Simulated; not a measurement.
BAs under a change: x(P) = 0.25, 8 atoms, P-4m2

Take BAs in the zinc blende structure (space group F-43m, No. 216; a = 4.784 Å) as the base.

The other end (x = 1) is BP in the zinc blende structure (space group F-43m, No. 216): 11.67 Å³/atom, gap 1.41 eV.

One thing is altered: a fraction x = 0.25 of the As sites is given to P, ordered in a cell of 8 atoms (starting symmetry P-4m2) and fully relaxed.

The values are results of r2SCAN, PAW, 500 eV (spin-orbit coupling left out), not measurements. Γ-centred 10×10×4 mesh, Fermi–Dirac width 0.05 eV, for the changed cell.

The volume per atom drops by 0.53 Å³, from 13.69 Å³ to 13.16 Å³ and the density drops by 0.48 g/cm³, from 5.20 g/cm³ to 4.72 g/cm³. The shortest interatomic distance decreases by 0.0718 Å to 2.000 Å and the band gap falls by 0.26 eV to 1.12 eV. The gap character (in this cell's own zone, which can be folded) amounts to indirect, Γ → Z and the electron mass changes from 1.1 mₑ along k, 0.21 mₑ across (off the special points) to 2.0 mₑ along k, 0.22 mₑ across (at Z). The valence-band top at Γ (three highest levels, from the VBM) becomes 0.00, 0.00, -0.07 eV (base: 0.00, 0.00, 0.00 eV) and the mixing energy is +13 meV/atom. The deviation of the volume from the linear (Vegard-type) interpolation comes out as -0.2 % and the bowing parameter b of this ordering, from Eg = [1−x] Eg[0] + x Eg[1] − b x [1−x], is 1.4 eV. The mean first-shell distances comes out as As–B 2.060 Å (end compound 2.071 Å), P–B 2.000 Å (end compound 1.964 Å).

Final structure:

```
CELL_PARAMETERS angstrom
      3.33765     0.00000     0.00000
      0.00000     3.33765     0.00000
      0.00000     0.00000     9.44856
ATOMIC_POSITIONS crystal
  P  0.00000 0.00000 0.50000
  As 0.50000 0.50000 0.25457
  As 0.00000 0.00000 0.00000
  As 0.50000 0.50000 0.74543
  B  0.50000 0.00000 0.87261
  B  0.00000 0.50000 0.61660
  B  0.50000 0.00000 0.38340
  B  0.00000 0.50000 0.12739
```

These are small ordered cells, not random alloys; other orderings at the same x differ. Masses are band curvatures over ±0.01 Å⁻¹ around the edge. Along k means along the line from Γ to the band edge. Stability against distortions was not tested. Labels are those of the standard path for the cell's own space group.
